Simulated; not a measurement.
A periodic model of amorphous Si36O84 on silicon (001): the first 56 atoms (Si56) started as the crystal, and the film has two interfaces. The film was packed at random, melted and quenched on the CHGNet potential while the crystal's atoms were held, annealed with the faces free, and all was then relaxed with DFT. O atoms were pushed apart under 1.9 Å during the dynamics, to hinder bonds among them. The hot cell started wider than the set density and was brought back towards it in steps. It is the lowest in DFT energy of 4 quenches. It is a model cell: composition and starting density were chosen by hand. No dispersion term was used. The lateral cell is the crystal's; c was relaxed. The relaxation (PBE, scalar-relativistic without spin-orbit coupling (plane waves to 420 eV, PAW)) ran on the zone centre alone; on a 2×2×1 Γ-centred mesh force components of up to 0.14 eV/Å and stress components of up to 1.3 GPa stay. A PBE run seeded with moments lost them. It is one small, fast-quenched sample.

```
O21Si23
1.0
   10.93973     0.00000     0.00000
    0.00000    10.93973     0.00000
    0.00000     0.00000    24.88850
Si O
92 84
Cartesian
  0.17962  10.54179   0.14686
  2.22624   2.83356   0.57331
  0.58883   4.41147   1.27012
  2.07245   8.61209   0.94015
  5.49295   0.12430   0.16155
  7.36981   3.01306  24.78710
  5.31899   5.16704   0.42416
  8.45379   7.86370   0.22549
  1.38197   1.08836   1.77051
  3.95509   3.94079   1.83863
  1.43132   6.58264   1.93146
  4.17538   9.51502   1.53209
  6.78463   1.47328   1.61970
  9.43703   5.16026   0.94483
  6.73692   6.80812   1.48000
  9.61741   9.45623   1.58272
  0.30095   2.78308   3.08987
  2.94758  10.88140   3.02170
  0.06381   8.18833   3.06243
  2.91314   5.47219   3.29718
  5.47132   2.68747   3.10736
  8.31992   0.07073   2.88435
  5.56276   8.19985   2.92428
  8.25375   5.68406   2.92767
  1.56545   4.08981   4.62131
  4.25471   1.23767   4.51281
  1.48982   9.59603   4.34415
  4.29780   6.90448   4.47215
  6.89933   4.21487   4.20660
  9.65294   1.48356   4.35447
  7.01919   9.50853   4.24651
  9.65477   6.88038   4.47229
  0.10171  10.93667   5.76384
  2.84209   2.56905   5.84409
  0.18784   5.62183   5.85441
  2.93584   8.37042   5.72935
  5.74683  10.77481   5.73641
  8.39036   3.09104   5.58367
  5.57664   5.41097   5.75903
  8.26571   8.18138   5.84975
  1.39783   1.31612   7.29046
  4.36926   3.77550   7.12111
  1.54478   7.15137   7.11043
  4.31471   9.60688   7.19486
  7.27572   2.05050   7.36280
  9.59433   4.41401   7.10772
  6.92898   6.69015   7.14432
  9.69749   9.53895   7.18141
 10.43646   2.57221   8.24052
  3.37222   0.47300   8.43473
  0.21000   8.38135   8.68655
  2.83451   5.93320   8.56724
  5.25430   2.11442   8.58044
  8.80186  10.89809   8.83308
  5.36864   7.83912   8.44692
  7.63069   4.84745   8.44853
  1.53054   0.75426  18.45349
  4.66376   2.45281  13.99667
  7.86499   5.26995  17.07296
  6.27829   1.36174  11.44086
  7.28698   6.17635  14.15553
  3.86134  10.10221  11.14114
  9.60568   1.13540  17.89923
  6.94615   9.48485  10.63673
  9.97912   6.18087  21.54858
  2.99666   4.13177  21.39824
  8.81109   3.76481  19.25000
  9.28348   1.37941  23.10235
  2.90406  10.17153  20.80931
  0.68847   6.33349  10.70442
  7.53194   9.85061  17.88716
  0.30627   0.73302  15.57178
  3.87945   9.42825  13.92526
  7.72611   7.35430  19.45553
 10.28008   3.67646  11.23850
  7.62721   9.82614  22.97621
  5.51560   8.50638  21.17628
  7.66497   4.80651  11.52799
 10.75504   3.73071  21.33475
  5.39046   0.87830  18.17931
  5.63084   3.26757  16.67133
  3.56909   2.93883  18.76124
  1.12580   8.46538  22.65563
  3.69758   6.74475  23.04233
  4.91853   4.99874  12.76710
  9.54261  10.40054  13.69194
  3.07545   7.36243  12.07648
  3.26592   0.35488  15.95308
 10.82031  10.27702  11.07374
  0.28805   1.50977  12.89594
  6.92908   9.20542  14.87121
  3.51984   1.63016  22.93397
  1.78473   9.09937  21.31120
  0.03867   7.31903  22.12103
  0.70172   9.40260   9.95428
  7.29282  10.49378   9.22544
 10.29610   1.66976  16.48422
  5.44570   9.60159  14.33327
  5.32974   1.55997  12.85325
  4.09850   3.41270  17.29287
  8.62956   4.00635   0.12722
  1.91744   5.64830   9.89338
  3.20161   4.42644   8.11493
  3.55336   8.49621  10.98895
  4.61071   1.77176  19.31774
  7.87884   2.11494  23.51451
  6.23528   7.44398  20.14910
  7.83124   5.42684  10.03491
  9.08248   4.38284  17.64572
  7.69514   6.57016  18.05403
 10.59421  10.28169  15.01823
  2.36061   2.23657  23.90262
  3.28958   5.62424  21.94521
  3.07293   0.02936  10.02715
  4.68603   0.99321  23.87491
  1.40129   3.84471  21.67466
  8.32600   8.45061  23.54694
 10.91222   0.55637  18.74637
  8.72715  10.81473  17.41499
  8.04522   5.59318  15.48349
  6.09698   4.39363  11.79688
  9.71151   0.13455  10.18607
  4.27089   6.04620  24.37040
  2.35240   7.64885  23.44065
  8.06921   5.79288  12.77889
  6.40453   4.55484  17.20821
  4.22357   6.72379   8.88169
  3.00663   0.46021  21.88716
  7.02268   0.60143   6.49984
  6.68268   9.49526  21.70101
  5.73173   3.08849  15.06884
  8.72642  10.91667  22.42670
  8.86325   1.59087   8.25150
  4.84974   7.70507  22.42795
  3.44823  10.41816  12.70079
  6.27310   1.87910  17.26199
  8.86213   6.83594  20.57576
  5.36918   2.18929  10.22471
  5.46248  10.48778  11.02818
 10.08179   2.48199  22.13388
  4.31795   9.41209  20.52236
  6.33751  10.63005  18.70933
  3.41199   7.91682  13.58606
  1.45636   7.15334  11.90914
 10.65688   2.97095   9.81914
 10.52489   3.77254  19.74791
 10.63862   7.13702   9.66681
  3.65581   1.55726  14.96843
  8.69525   3.52211  11.59840
  0.30651   3.01375  12.36977
  1.67415   0.48495  16.69195
  5.70477   5.75229  14.00650
 10.64692   5.24058  11.34709
  8.04427  10.21550  14.25192
  2.37974  10.65935  19.33476
  3.36590   4.15839  19.80433
  3.96685   3.78144  13.33242
  8.75288   2.11281  18.81063
  9.45805   6.54081  24.87040
  3.01506   9.88572  15.23220
  6.69667  10.29083  24.23055
  3.94804   6.00017  11.93691
  0.86447   0.45490  11.78773
  7.35704   7.77261  14.32022
  2.08716   2.25628  18.58057
  6.90920   9.22143  16.51368
 10.29871   0.92692  24.29380
  3.93165   2.95490  22.04880
 10.09648   9.53438  12.39526
  0.48310   9.62851  23.57158
  6.12247   8.25961   9.82978
  4.20138   0.21659  17.24580
  6.10817   4.01394  24.38468
  9.69145   1.04535  13.27157
  8.18106   8.84638  18.98877
  1.06816   1.48368  14.35471
```

Cut-offs for bonds: Si-Si 2.60 Å, Si-O 2.10 Å, O-O 1.58 Å. Two cations that share two anions don't count as bonded, nor two that share one unless they lie closer than Si-Si 2.38 Å. Bonds from atoms of the crystal to atoms of the film: 33 Si-O.

At PBE the highest filled and lowest empty level of the cell lie 0.20 eV apart on a 2×2×1 Γ-centred mesh and 0.25 eV at the zone centre alone. Single points at the zone centre follow on the same geometry (r2SCAN at 500 eV). Shares are charges in the atoms' smoothed Voronoi cells, summed over 1 Å slices within the crystal's planes.

Problem. What gap do r2SCAN give at the zone centre, and where do the two edge levels lie?

Solution. 
```tsv
functional	gap at the zone centre (eV)	share of the highest filled level in the crystal's slices	share of the lowest empty level there
PBE	0.25	0.10	0.92
r2SCAN	0.09	0.08	0.92
```
At r2SCAN the highest filled level lies in the film or at its faces and the lowest empty one in the crystal.
